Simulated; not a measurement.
The structure below was relaxed with PBEsol, spin-orbit coupling left out.

Space group Fm-3m (No. 225); a = b = c = 5.2367 Å, α = β = γ = 90.00°

| atom | site | symmetry | x | y | z |
|---|---|---|---|---|---|
| Se | 4a | m-3m | 0.0000 | 0.0000 | 0.0000 |
| Ta | 4b | m-3m | 0.5000 | 0.5000 | 0.5000 |

Task: Write out a cell with all atoms.

Result: 
```xyz
8
Lattice="5.2367 0.0000 0.0000 0.0000 5.2367 0.0000 0.0000 0.0000 5.2367" Properties=species:S:1:pos:R:3 pbc="T T T"
Se     0.0000     0.0000     0.0000
Ta     2.6184     0.0000     0.0000
Se     0.0000     2.6184     2.6184
Ta     2.6184     2.6184     2.6184
Se     2.6184     0.0000     2.6184
Ta     0.0000     0.0000     2.6184
Se     2.6184     2.6184     0.0000
Ta     0.0000     2.6184     0.0000
```
This is the conventional cell.

A substituted structure can be a hypothetical phase: it was relaxed in the symmetry of its start and not tested for stability. No spin polarisation for TaSe (odd electron count).
